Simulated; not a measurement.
The parent structure is HfO2 in the fluorite structure (space group Fm-3m, No. 225; a = 5.058 Å).

The other end (x = 1) is ZrO$_{2}$ in the fluorite structure (space group Fm-3m, No. 225): 10.98 Å³/atom, gap 3.89 eV; this end may not be an ambient phase.

The values are results of r2SCAN (plane waves to 500 eV, PAW, no spin-orbit coupling), not measurements.

Zr replaces a fraction x of Hf; each row is one arrangement (x, atoms in the cell, starting space group or random), fully relaxed.

One change was made to it. Results:

The band gap shrinks by 0.25 eV to 4.05 eV; the gap character (in this cell's own zone, which can be folded) amounts to indirect, M → Γ; the deviation of the volume from the linear (Vegard-type) interpolation comes out as 0.0 %.

### Question
Name the change that was made.
(A) x(Zr) = 0.333, 9 atoms, P-3m1
(B) x(Zr) = 0.75, 12 atoms, I4/mmm
(C) x(Zr) = 0.75, 12 atoms, P4/mmm
(D) x(Zr) = 0.75, 12 atoms, Pmmm

### Answer
A, x(Zr) = 0.333, 9 atoms, P-3m1. For comparison, the band gap in the other runs: x(Zr) = 0.75, 12 atoms, P4/mmm gives 3.87 eV; x(Zr) = 0.75, 12 atoms, I4/mmm gives 3.91 eV; x(Zr) = 0.75, 12 atoms, Pmmm gives 3.88 eV.

Each cell is one ordered arrangement of few atoms, which overstates ordering effects compared with a random alloy. Spin-orbit coupling, missing from the scalar runs, can matter with Hf. No phonon test of stability was made. This is not the structure that HfO2 has at room temperature and ambient pressure. This is not the structure that ZrO2 has at room temperature and ambient pressure. Labels are those of the standard path for the cell's own space group.

The program is a quantum-chemistry and plane-wave code.
